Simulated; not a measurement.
# One structure in several materials: (110) film, 9 layers, bare

Method: PBE (plane waves to 420 eV, PAW).

Model cells with vacuum, each cut from its own PBE crystal and relaxed in the symmetry of the start; in-plane lattice held, smallest surface cell. Spin was allowed only where a name says so.

Spin-orbit coupling is left out.

```tsv
material	gap (eV)
NaCl (rock salt)	4.31
SrO (rock salt)	1.81
KCl (rock salt)	4.35
MgO (rock salt)	2.11
LiF (rock salt)	(withheld)
LiCl (rock salt)	5.19
AgCl (rock salt)	0.98
LiH (rock salt)	2.94
CaO (rock salt)	(withheld)
```

**Question.** Fill in the missing entries.

**Answer.** 
- LiF (rock salt), gap (eV): 6.14
- CaO (rock salt), gap (eV): 2.24
